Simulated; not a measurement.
Unnamed-code run on KCrF3 (P4mm, 5 atoms in the cell): self-consistent single point.

Level of theory: LDA (PW92)+U, harder PAW files (source: dft) made with PBE (plane waves; the unnamed code).

The change in words: lattice scaled by 0.98; basis.ecutwfc: 30.9 Ry → 34.5 Ry; hamiltonian.pseudopotentials: {kind: paw} (the program's default PAW files) → {kind: paw, source: dft}. Reference geometry:
```
KCrF3
1.0
    4.10589     0.00000     0.00000
    0.00000     4.10589     0.00000
    0.00000     0.00000     4.61444
K Cr F
1 1 3
Direct
  0.50000   0.50000   0.51084
  0.00000   0.00000   0.00000
  0.00000   0.00000   0.50000
  0.00000   0.50000   0.00000
  0.50000   0.00000   0.00000
```
Moments meant for the start (each program seeds them in its own way; μB, in the order of the atoms K Cr F F F): 0.0 3.0 0.0 0.0 0.0.

Reference input (self-consistent single point, DFT, LDA (PW92)+U, plane waves, default PAW files made with PBE): basis.ecutwfc = 30.9 Ry; kpoints.mp_grid.grid = 5 5 5; hamiltonian.xc = lda; hamiltonian.pseudopotentials = {kind: paw} (the program's default PAW files); hamiltonian.hubbard.sites = [{species: Cr, l: d, u_eff: 3.7}] eV; hamiltonian.hubbard.projectors = ortho-atomic; magnetization.spin_polarized = true; scf.occupations.method = fermi_dirac; scf.occupations.width = 0.0007 Ry. This run's input differs from it in these lines:

Unnamed-code input:
```diff
@@ -3,5 +3,5 @@
   lattice:
-    - [4.10589100, 0.00000000, 0.00000000]
-    - [0.00000000, 4.10589100, 0.00000000]
-    - [0.00000000, 0.00000000, 4.61444200]
+    - [4.02377300, 0.00000000, 0.00000000]
+    - [0.00000000, 4.02377300, 0.00000000]
+    - [0.00000000, 0.00000000, 4.52215300]
   atoms:
@@ -13,3 +13,3 @@
 basis:
-  ecutwfc: 30.9 Ry
+  ecutwfc: 34.5 Ry
 kpoints:
@@ -18,3 +18,3 @@
   xc: lda
-  pseudopotentials: { kind: paw }
+  pseudopotentials: { kind: paw, source: dft }
   hubbard:
```

Output, abridged:

```
SCF iter   1: F=—  HF=-7198.459062 eV  |F-HF|=—  |Δ(HF+E_count)|=         —  Δρ=1.62e-1 (↑1.62e-1 ↓1.31e-1)  dr2=4.42e1  dr2_m=1.04e0  M=4.000 μB ∫|m|=4.217 μB  β_m=1.00  ethr=3.10e-3  ⟨swp⟩=6.7  Hψ=4568  notcnv=0
all-band conjugate gradients solve this SCF's bands
preconditioner: auto → Resta (q_TF=auto, 2.506 Å⁻¹)
spin=Collinear: Resta preconditioning applied to the charge; magnetization (m = ρ↑ − ρ↓) channel mixes plain (no charge-response kernel on spin).
   [... lines left out ...]
iter 14 met the thresholds in force, and the SCF goes on: an eigenvalue changes by 0.71 meV, over its tolerance of 0.50 meV (output.eigenvalues, Limitations)
SCF iter  14: F=-7190.294093 eV  HF=-7190.294093 eV  |F-HF|=2.39e-8  |Δ(HF+E_count)|=   4.78e-8  Δρ=4.83e-6 (↑4.83e-6 ↓3.92e-6)  dr2=7.54e-8  dr2_m=1.22e-9  M=4.000 μB ∫|m|=4.049 μB  β_m=0.98  ethr=2.27e-10  ⟨swp⟩=10.8  Hψ=4221  notcnv=0
SCF iter  15: F=-7190.294093 eV  HF=-7190.294093 eV  |F-HF|=8.51e-9  |Δ(HF+E_count)|=   1.34e-9  Δρ=3.47e-6 (↑3.47e-6 ↓2.40e-6)  dr2=1.66e-8  dr2_m=6.03e-10  M=4.000 μB ∫|m|=4.049 μB  ethr=1.71e-10  ⟨swp⟩=2.0  Hψ=3075  notcnv=0
SCF 1 converged in 15 iterations: F = -7190.294093 eV  dr2 = 1.66e-8
Crystal: 5 atoms, lattice volume = 73.217 Å³
Symmetry: 4 space group operations
k-points: 27 of 125 (time reversal used)
Initial density: read from a saved state, or passed on in memory by an earlier SCF of this step, an earlier step, the calling program or the single point that …
Starting moments: Σ|m| = 3 μB on 1 of 5 sites; this step starts from the density that it was given
Initial wavefunctions: those read from a saved state, or passed on in memory by an earlier step or the calling program
iter 1 solved again at ethr=3.76e-11 eV; its pass at ethr=2.27e-6 eV (dr2=1.65e-8 eV) is discarded
   [... lines left out ...]
preconditioner: auto → Resta (q_TF=auto, 2.506 Å⁻¹)
spin=Collinear: Resta preconditioning applied to the charge; magnetization (m = ρ↑ − ρ↓) channel mixes plain (no charge-response kernel on spin).
Crystal: 5 atoms, lattice volume = 73.217 Å³
preconditioner: auto → Resta (q_TF=auto, 2.506 Å⁻¹)
spin=Collinear: Resta preconditioning applied to the charge; magnetization (m = ρ↑ − ρ↓) channel mixes plain (no charge-response kernel on spin).
Absolute magnetization: 4.0527 μB (∫|ρ↑−ρ↓|, with the PAW one-centre terms)
Free energy (F): -7190.294093 eV
Fermi energy:    7.290030 eV
   [... lines left out ...]
--- Stress (GPa, compression-positive) ---
       -5.885492       0.000000      -0.000000
        0.000000      -5.885492       0.000000
       -0.000000       0.000000      -2.825761
  P = ⅓ Tr σ = -4.8656 GPa (-48.656 kbar)
  The stress holds the Pulay correction. Without it, at fixed plane waves, as pw.x and ABINIT print it: P = -113.0025 GPa
Occupation matrices written to occupation_matrices
```

The run converged in 21 iterations. 

The starting cell comes from a database of computed structures (which also holds hypothetical and non-ambient phases and stackings), without a prior relaxation at this level. Its lattice was rescaled by up to half a per cent. One atom was moved a little off its site on purpose. For this run, on top of that: lattice scaled by 0.98. With one magnetic atom in the cell only a parallel order is possible. With U or open f shells several self-consistent states can exist. The unnamed code's pressure includes its estimate of the finite-basis (Pulay) stress. Without the estimate this run gives -113.00 GPa. The cutoff lies far below the one recommended for these harder files, so the total energy is not converged with the basis, and the pressure, a small remainder after a very large correction, is not reliable.

These are the values that this program gave, and no reference: magnets with a U can end in a higher state.

Cost on one core of a shared machine: roughly 40 s.
